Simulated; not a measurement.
## ZrSe2: response to strain

The reference is ZrSe2 in the CdI2 type structure (space group P-3m1, No. 164; a = 3.6600 Å, c = 5.8409 Å; layered, stacked along the Cartesian z axis; relaxed with 0.1 eV smearing). Axes: x lies along a and z along c of the hexagonal cell.

Strains are applied to the cell and any free atomic positions relax; under biaxial strain the out-of-plane vector relaxes too; under stress the whole cell relaxes.

Calculations: PBEsol-D3(BJ) (PAW, scalar-relativistic without spin-orbit coupling), earlier PAW set.

Notes on the quantities. energy relative to the base: free energy F; pressure: mean of the normal stresses, compression positive.

```json
[
 {"change": "base", "band gap": "zero", "energy relative to the base": "0 meV/atom", "pressure": "0.0 GPa", "volume per atom": "22.59 Å³"},
 {"change": "biaxial strain −2.50 %, plane normal [001], relaxed out of plane", "band gap": "zero", "energy relative to the base": "–", "pressure": "2.3 GPa", "volume per atom": "21.69 Å³"},
 {"change": "isotropic strain −2.11 %", "band gap": "zero", "energy relative to the base": "+15 meV/atom", "pressure": "3.6 GPa", "volume per atom": "21.19 Å³"},
 {"change": "isotropic strain −1.31 %", "band gap": "zero", "energy relative to the base": "+5.4 meV/atom", "pressure": "2.1 GPa", "volume per atom": "21.71 Å³"},
 {"change": "isotropic strain +1.47 %", "band gap": "zero", "energy relative to the base": "+6.1 meV/atom", "pressure": "-1.8 GPa", "volume per atom": "23.60 Å³"},
 {"change": "isotropic strain +4.22 %", "band gap": "0.22 eV", "energy relative to the base": "+45 meV/atom", "pressure": "-4.3 GPa", "volume per atom": "25.57 Å³"},
 {"change": "uniaxial strain ε_xx = −0.77 %", "band gap": "zero", "energy relative to the base": "+0.5 meV/atom", "pressure": "0.4 GPa", "volume per atom": "22.41 Å³"},
 {"change": "uniaxial strain ε_xx = +3.50 %", "band gap": "zero", "energy relative to the base": "+9.5 meV/atom", "pressure": "-1.7 GPa", "volume per atom": "23.38 Å³"},
 {"change": "uniaxial strain ε_yy = −4.71 %", "band gap": "zero", "energy relative to the base": "+19 meV/atom", "pressure": "2.7 GPa", "volume per atom": "21.52 Å³"},
 {"change": "uniaxial stress, 1 GPa tension along x", "band gap": "zero", "energy relative to the base": "+0.7 meV/atom", "pressure": "–", "volume per atom": "22.72 Å³"}
]
```

Stability under load was not tested beyond the relaxation. All final runs are without spin polarisation. The zero or small gap of ZrSe2 can change with the level of theory.
